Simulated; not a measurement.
Ni3Si (Pm-3m), PBEsol, DFPT electron-phonon coupling, linearised Boltzmann equation. Phonon-limited resistivity 34.7 μΩ·cm at 300 K, 42.1 μΩ·cm at 400 K.

Question: What is the classical skin depth at 1 GHz and 300 K (nonmagnetic, μ₀ = 1.257×10⁻⁶ H/m)?

Answer: δ = √(ρ/(π f μ₀)) = 9380 nm.

Question: What temperature coefficient of resistance follows, and how does it compare with 1/T?

Answer: (ρ₄₀₀ − ρ₃₀₀)/(100 K × ρ₃₀₀) = 2.13×10⁻³ K⁻¹, against 1/T = 3.33×10⁻³ K⁻¹ for a resistivity proportional to T. It lies lower, likely because thermal smearing samples bands that change quickly near the Fermi level.

A metal at this level (no band gap). Only scattering by harmonic phonons is included (no impurities, grain boundaries, electron-electron scattering or thermal expansion). Spin-orbit coupling is left out. The run warned that the eigensolver left some states short of its tolerance. Halving the electron mesh (24x24x24) moves the resistivity by up to 8 % at 300 K. Smearing 0.20 eV; phonons on a 4x4x4 q mesh, which this run doesn't test.

Computed structure with no diffraction record at hand here (it may be known, metastable or hypothetical): Ni3Si (Pm-3m). Treated as nonmagnetic (a ferromagnetic start lost its moment, other orders weren't tried): Ni3Si (Pm-3m).
